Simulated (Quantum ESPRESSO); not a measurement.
What a tighter setting buys: K_POINTS, BaS₂ (C2/c, 6 atoms in the cell)

```xyz
6
Lattice="4.6857 -2.4037 0.0000 4.6857 2.4037 0.0000 -4.2692 0.0000 8.0413" Properties=species:S:1:pos:R:3 pbc="T T T"
Ba     3.6184     1.7190     2.0103
Ba     1.4838    -1.7190     6.0310
S     -1.0116    -0.7036     7.8776
S      6.1137     0.7036     0.1637
S      3.9791    -0.7036     4.1844
S      1.1230     0.7036     3.8569
```

Level of theory: PBEsol, GBRV 1.5 ultrasoft (PBESOL) pseudopotentials (plane waves; Quantum ESPRESSO).

Base settings: ecutwfc = 40 Ry; ecutrho = 200 Ry; occupations = smearing; smearing = gauss; degauss = 0.00147 Ry; potentials = {Ba: ba_pbesol_v1.uspp.F.UPF, S: s_pbesol_v1.4.uspp.F.UPF}; K_POINTS = automatic 6 6 3 0 0 0; conv_thr = 1e-10 Ry; mixing_beta = 0.3.

Misses are taken against the tightest run, automatic 9 9 5 0 0 0, which need not be fully converged itself. The energy is the free energy per atom.

The count of work is k-points × plane waves × bands × iterations; it is no time, and leaves out set-up, grids and terms that scale otherwise. Core times come from one kind of shared machine and are given to one figure; runs under 30 s give none.

The starting cell comes from a database of computed structures (which also holds hypothetical and non-ambient phases and stackings), without a prior relaxation at this level.

The runs (K_POINTS): automatic 1 1 1 0 0 0 | automatic 2 2 1 0 0 0 | automatic 3 3 2 0 0 0 | automatic 4 4 2 0 0 0 | automatic 5 5 3 0 0 0 | automatic 6 6 3 0 0 0 | automatic 7 7 4 0 0 0 | automatic 8 8 4 0 0 0 | automatic 9 9 5 0 0 0.

Question: Which is the coarsest setting among those run that, with all tighter ones, holds the energy within 10 meV/atom of the reference, and what does it save?

Answer: automatic 3 3 2 0 0 0, off by 7.1 meV/atom; it needs 0.061 of the reference's count of work and about 0.09 of the reference's time.

Question: Which is the coarsest setting among those run that, with all tighter ones, holds the energy within 1 meV/atom of the reference, and what does it save?

Answer: automatic 5 5 3 0 0 0, off by 0.37 meV/atom; it needs 0.18 of the reference's count of work and about 0.2 of the reference's time.

Question: For at most 0.05 times the reference's count of work, which run misses the energy least?

Answer: automatic 2 2 1 0 0 0, with a miss of 51 meV/atom at a count of 0.021.

Question: What does the step from automatic 2 2 1 0 0 0 to automatic 4 4 2 0 0 0 buy?

Answer: It takes the miss in the energy from 51 to 1.7 meV/atom, for 5.8 times the count of work and roughly 2 times the time.

| K_POINTS | energy less reference (meV/atom) | pressure less reference (GPa) | largest difference in the force on any atom (eV/Å) | count of work / reference | core time / reference (rough) |
|---|---|---|---|---|---|
| automatic 1 1 1 0 0 0 | -283.61 | -2.62 | 0.635 | 0.0076 | 0.06 |
| automatic 2 2 1 0 0 0 | 50.73 | 0.37 | 0.542 | 0.021 | 0.07 |
| automatic 3 3 2 0 0 0 | -7.06 | -0.05 | 0.113 | 0.061 | 0.09 |
| automatic 4 4 2 0 0 0 | 1.68 | 0.02 | 0.035 | 0.12 | 0.2 |
| automatic 5 5 3 0 0 0 | -0.37 | 0.00 | 0.010 | 0.18 | 0.2 |
| automatic 6 6 3 0 0 0 | 0.10 | 0.00 | 0.003 | 0.30 | 0.2 |
| automatic 7 7 4 0 0 0 | -0.02 | 0.00 | 0.001 | 0.52 | 0.5 |
| automatic 8 8 4 0 0 0 | 0.01 | 0.00 | 0.001 | 0.59 | 0.6 |
| automatic 9 9 5 0 0 0 | 0.00 | 0.00 | 0.000 | 1.0 | 1 |
